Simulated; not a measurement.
Step 1 of the relaxation of Hf on the In site in bixbyite In2O3, charge +1: positions (Å) and forces (eV/Å). Level of theory: PBE, PAW (plane waves to 420 eV). 2×2×2 Γ-centred k-points, no spin polarisation. The relaxation began from host sites, with small random moves.

```
80
Lattice="10.2897 0.0000 0.0000 0.0000 10.2897 0.0000 0.0000 0.0000 10.2897" Properties=species:S:1:pos:R:3:forces:R:3 pbc="T T T"
In    -0.0322     2.5220     4.8014   -0.3398    0.5015    0.4514
In     0.0337     2.5582     9.9889   -0.7872   -0.0080   -1.2565
In    -0.0085     7.7183     0.3455   -0.0691   -0.1166   -0.3200
In     0.0035     7.7142     5.5009   -0.1989    0.2977    0.1609
In     0.3463    -0.0028     7.7255   -0.0729   -0.1559   -0.2022
In     0.3517     5.1928     2.6084   -0.8438    0.1663   -0.0423
In     2.6102     0.3899     5.1237   -0.2459   -1.1514    1.1947
Hf     2.5394     2.5379     2.5360    0.0727    0.5432    0.5571
In     2.5782     2.5776     7.7127   -0.0424    0.0296    0.0962
In     2.5320     4.8123     0.0414    0.7667    0.2317   -1.3090
In     2.5342     5.5306     5.1720    0.4901   -0.2287    0.0723
In     2.5679     7.7166     2.5802    0.2331    0.1921   -0.0153
In     2.5803     7.7151     7.7135   -0.0229    0.3258    0.1349
In     2.5313     9.9663     0.0358    0.3303   -0.9151   -0.8672
In     4.8242     0.0464     2.5465    0.0583   -1.4348    0.4552
In     4.8010     5.1526     7.7171   -0.0775    0.0162    0.1904
In     5.1913     2.5665     0.3859    0.1615    0.6122   -1.1530
In     5.1315     2.6307     5.4883    0.3669   -0.3455    0.4424
In     5.1455     7.7198     4.7878    0.0660    0.0850    0.2813
In     5.1445     7.7084     9.9395   -0.0672    0.1422   -0.0893
In     5.4959    -0.0065     7.7229   -0.0440    0.0220   -0.0976
In     5.4582     5.1869     2.5971    1.0286   -0.1074   -0.1654
In     7.7202     0.3431     0.0066    0.0202   -0.1248   -0.5937
In     7.7174     2.5786     2.5790    0.1133    0.3453    0.1157
In     7.7087     2.5729     7.7144    0.2535    0.0012    0.0982
In     7.7137     4.8028     5.1501    0.1569   -0.0245    0.1048
In     7.7191     5.4848    -0.0024   -0.0549    0.0424   -0.0836
In     7.7178     7.7085     2.5746   -0.0384   -0.0372    0.1013
In     7.7169     7.7168     7.7262   -0.0255    0.0418   -0.1585
In     7.7101     9.9424     5.1501   -0.0073   -0.1426    0.1613
In     9.9083    -0.0246     2.5288    0.0041   -0.0828    0.6094
In     9.9327     5.1447     7.7200    0.0223   -0.0984    0.0027
O      1.1345     1.5877     6.3460    0.1001    0.0655   -0.1104
O      1.0872     3.5856     1.2297    1.2035   -0.9960    0.9840
O      1.1273     6.7297     3.9356    0.1437    0.1936   -0.0238
O      1.1263     8.6974     9.0816    0.0431    0.0322    0.1257
O      1.2486     1.1057     3.5904    0.3475    0.9589   -1.5551
O      1.2184     4.0121     8.6978   -0.0115   -0.0592    0.3391
O      1.2174     6.2806     6.7299   -0.1720   -0.0595    0.1321
O      1.2165     9.1600     1.5866   -0.1725    0.1208    0.2199
O      1.5977     1.2058     9.1568   -0.0186    0.1663    0.2088
O      1.5427     3.9643     3.9875    1.1579   -1.1545   -0.6401
O      1.5935     6.3608     1.1292   -0.0707   -0.0170    0.2871
O      1.5813     9.0817     6.2778    0.1738    0.1622   -0.1183
O      3.5163     1.2552     1.1276   -0.6919    0.7436    0.8726
O      3.5569     3.9434     6.2773   -0.2312    0.1030   -0.2284
O      3.5537     6.3636     9.1560   -0.1093   -0.2637    0.1867
O      3.5600     9.0776     4.0030   -0.0310    0.5104   -0.0688
O      3.9261     1.1364     6.7340    0.1148    0.1855   -0.3334
O      3.9811     4.0098     1.6282   -1.6249   -1.1058    0.4902
O      3.9422     6.2843     3.5524   -0.5213    0.1149    0.1909
O      3.9368     9.1632     8.6969   -0.1533    0.0481    0.2500
O      3.9849     1.6286     3.8966   -0.5439    0.8539   -0.8161
O      4.0081     3.5463     9.0813    0.0084    0.0034    0.6012
O      4.0144     6.7367     6.3623   -0.0274   -0.0159   -0.2096
O      4.0045     8.6977     1.2167   -0.0486    0.4774    0.0382
O      6.2875     1.5918     9.0759   -0.0980   -0.0381    0.3194
O      6.2880     3.5575     3.9371   -0.2279   -0.0451   -0.0644
O      6.2872     6.7393     1.2082   -0.0612   -0.0731    0.0550
O      6.2707     8.7007     6.3547    0.0419   -0.0324   -0.0370
O      6.3607     1.1390     1.5952   -0.1557    0.0291    0.0111
O      6.3535     4.0152     6.7420    0.0084    0.0264   -0.0840
O      6.3533     6.2734     8.6935    0.0568    0.0364    0.0997
O      6.3469     9.1509     3.5532    0.0152    0.1891   -0.1259
O      6.7271     1.2120     6.2838   -0.1125    0.0914   -0.1456
O      6.7364     3.9400     1.1421   -0.0931   -0.0764    0.1654
O      6.7324     6.3461     4.0090   -0.0136    0.1123    0.0043
O      6.7345     9.0732     9.1610    0.0396    0.0969    0.1152
O      8.6988     1.2046     4.0028    0.1286   -0.0935   -0.2038
O      8.7071     3.9346     9.1601    0.1087   -0.1557    0.0667
O      8.7084     6.3532     6.2775   -0.0211   -0.0096    0.0017
O      8.7032     9.0731     1.1398   -0.1070    0.0202   -0.0986
O      9.0855     1.1306     8.7053    0.0379    0.0849    0.1551
O      9.0785     4.0051     3.5623    0.1831   -0.0375   -0.1077
O      9.0845     6.2727     1.5865    0.0772    0.0880    0.0499
O      9.0708     9.1541     6.7355    0.0261    0.0163   -0.0038
O      9.1478     1.5846     1.2082    0.1348    0.0176    0.1840
O      9.1614     3.5496     6.3514   -0.0859   -0.0101    0.0119
O      9.1479     6.7318     9.0749    0.0874    0.0290    0.1295
O      9.1606     8.6991     3.9419   -0.0412    0.0430   -0.1967
```

The cell's energy here lies 1.01 eV above the relaxed end, reached after 4 steps.
